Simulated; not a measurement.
Ag, response to strain

The parent structure is Ag in the fcc (Cu type) structure (space group Fm-3m, No. 225; a = 4.148 Å; relaxed with 0.1 eV smearing).

Strains are applied to the cell and any free atomic positions relax.

All numbers come from plane-wave PAW DFT at the PBE level (unnamed code 420 eV), no SOC.

Candidates:
(a) isotropic strain +1.50 %
(b) isotropic strain −1.00 %
(c) isotropic strain +0.50 %

Notes on the quantities. energy relative to the base: free energy F.

### Question
Order them by energy relative to the base, lowest first.

### Answer
(c) isotropic strain +0.50 % (+1.1 meV/atom), (b) isotropic strain −1.00 % (+4.8 meV/atom), (a) isotropic strain +1.50 % (+9.5 meV/atom)

Stability against distortions was not tested.
